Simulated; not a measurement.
Consider WS$_{2}$ (space group P6_3/mmc, No. 194; layered, stacked along the Cartesian z axis).

```yaml
crystal:
  lattice:
    - [3.15413, 0.00000, 0.00000]
    - [-1.57707, 2.73156, 0.00000]
    - [0.00000, 0.00000, 12.14083]
  atoms:
    - { symbol: W, position: [0.66667, 0.33333, 0.75000] }
    - { symbol: W, position: [0.33333, 0.66667, 0.25000] }
    - { symbol: S, position: [0.66667, 0.33333, 0.37970] }
    - { symbol: S, position: [0.33333, 0.66667, 0.87970] }
    - { symbol: S, position: [0.33333, 0.66667, 0.62030] }
    - { symbol: S, position: [0.66667, 0.33333, 0.12030] }
```

Cartesian axes are those of the cell as printed.

The values are results of PBE-D3(BJ) (plane waves to 420 eV, PAW, no spin-orbit coupling), not measurements.

Before the change:

| Item | Result |
|---|---|
| Smallest direct gap | 1.83 eV |
| Band gap | 0.88 eV |

The change: the cell is stretched by 1.20 % along x with no lateral relaxation, atoms relaxed at fixed cell.

Task: Predict the new stress, smallest direct gap, band gap and energy relative to the base.

Result: The stress (xx, yy, zz, yz, xz, xy; compression positive) is (-2.90, -0.65, -0.14, 0.00, 0.00, 0.00) GPa; the smallest direct gap falls by 0.08 eV (1.83 eV → 1.75 eV); the band gap stays essentially unchanged (0.88 eV against 0.89 eV); the energy goes up by 1.9 meV/atom.

With W present, leaving out spin-orbit coupling can change the band edges. The cells carry an imposed strain or load. Whether these cells are dynamically stable was not tested.

The program is an electronic-structure code.
